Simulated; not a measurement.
Worked example: self-consistent single point of BPt₂ (P1, 6 atoms in the cell) in the unnamed code.

Computed with LDA (PW92) with spin-orbit coupling, PAW files made with PBE (plane waves; the unnamed code).

```
CELL_PARAMETERS angstrom
      2.92831     0.00000     0.00000
     -1.46416     2.53599     0.00000
      0.00000     0.00000    10.35722
ATOMIC_POSITIONS crystal
  B  0.66624 0.33274 0.75111
  B  0.33107 0.66195 0.24915
  Pt 0.67433 0.33732 0.38615
  Pt 0.32824 0.67210 0.61408
  Pt 0.32639 0.66283 0.88384
  Pt 0.67373 0.33307 0.11566
```

Reference input (self-consistent single point, DFT, LDA (PW92), plane waves, PAW files made with PBE): basis.ecutwfc = 420 eV; kpoints.mp_grid.grid = 8 8 2; hamiltonian.xc = lda; hamiltonian.pseudopotentials = {kind: paw} (the program's default PAW files); scf.occupations.method = fermi_dirac; scf.occupations.width = 0.136 eV. This run's input differs from it in these lines:

Unnamed-code input:
```diff
@@ -22,3 +22,6 @@
     paw: { folder: ./paw }
-    kind: paw
+    kind: paw_fr
+magnetization:
+  noncollinear: true
+  spin_orbit: true
 scf:
```

Log, with long lists cut:

```
SCF iter   1: F=—  HF=-49424.327464 eV  |F-HF|=—  |Δ(HF+E_count)|=         —  Δρ=1.39e-1  dr2=2.58e1  dr2_m=0.00e0 (ungated)  ethr=3.10e-3  |M|=0.00e0 ∫|m|=0.00e0 μB  |m|>n=0.0e0 m-floor=0.0e0 τ_xc=0.0e0  β_m=0.30  ⟨swp⟩=5.2  Hψ=27202  notcnv=0  defer=97
all-band conjugate gradients solve this SCF's bands
preconditioner: auto → Kerker (q_TF=auto, 2.735 Å⁻¹)
spin=Noncollinear: Kerker preconditioning applied to the charge; magnetization (m_x, m_y, m_z) channels mix plain (no charge-response kernel on spin).
   [... lines left out ...]
SCF iter   9: F=—  HF=-49418.956310 eV  |F-HF|=—  |Δ(HF+E_count)|=   8.38e-7  Δρ=4.07e-5  dr2=2.89e-6  dr2_m=0.00e0 (ungated)  ethr=1.21e-8  |M|=0.00e0 ∫|m|=0.00e0 μB  |m|>n=0.0e0 m-floor=0.0e0 τ_xc=0.0e0  β_m=0.84  ⟨swp⟩=2.5  Hψ=9261  notcnv=0  defer=270
SCF iter  10: F=-49418.956309 eV  HF=-49418.956309 eV  |F-HF|=8.13e-8  |Δ(HF+E_count)|=   2.58e-7  Δρ=7.71e-6  dr2=9.49e-8  dr2_m=0.00e0 (ungated)  ethr=1.28e-10  |M|=0.00e0 ∫|m|=0.00e0 μB  |m|>n=0.0e0 m-floor=0.0e0 τ_xc=0.0e0  ⟨swp⟩=9.5  Hψ=27042  notcnv=0
SCF 1 converged in 10 iterations: F = -49418.956309 eV  dr2 = 9.49e-8
Magnetization: |M| = 0.0000 μB,  M = (+0.0000, +0.0000, +0.0000) μB
Absolute magnetization: 0.0000 μB (∫|m|)
  site 0: m = (+0.0000, +0.0000, +0.0000) μB, |m| = 0.0000 μB  (R = 0.89 Å)
  site 1: m = (+0.0000, +0.0000, +0.0000) μB, |m| = 0.0000 μB  (R = 0.89 Å)
  site 2: m = (+0.0000, +0.0000, +0.0000) μB, |m| = 0.0000 μB  (R = 0.90 Å)
  site 3: m = (+0.0000, +0.0000, +0.0000) μB, |m| = 0.0000 μB  (R = 0.91 Å)
  site 4: m = (+0.0000, +0.0000, +0.0000) μB, |m| = 0.0000 μB  (R = 0.89 Å)
  site 5: m = (+0.0000, +0.0000, +0.0000) μB, |m| = 0.0000 μB  (R = 0.89 Å)
Free energy (F): -49418.956309 eV
Internal energy: -49418.779104 eV  (E = F + TS)
E sigma→0 (E₀):  -49418.867706 eV
Entropy (-TS):   -0.177206 eV (-29.534 meV/atom)
Fermi energy:    20.036102 eV
   [... lines left out ...]
  atom   6  Pt    -0.06631994    -0.03800612     0.23987708
--- Stress (GPa, compression-positive) ---
      -10.116331       0.354472       0.049799
        0.354472     -10.398907       0.119787
        0.049799       0.119787     -11.759436
  P = ⅓ Tr σ = -10.7582 GPa (-107.582 kbar)
  The stress holds the Pulay correction. Without it, at fixed plane waves, as pw.x and ABINIT print it: P = -11.0078 GPa
```

The run converged in 10 iterations. Against the reference run the pressure goes from -10.43 to -10.76 GPa and the largest force goes from 0.590 to 0.537 eV/Å.

The starting cell comes from a database of computed structures (which also holds hypothetical and non-ambient phases and stackings), without a prior relaxation at this level. Its atoms were displaced at random from the sites of space group no. 194. With a pressure of about -11 GPa the cell is away from its equilibrium volume at this level. The unnamed code's pressure includes its estimate of the finite-basis (Pulay) stress.

Cost on one core of a shared machine: roughly 40 s.
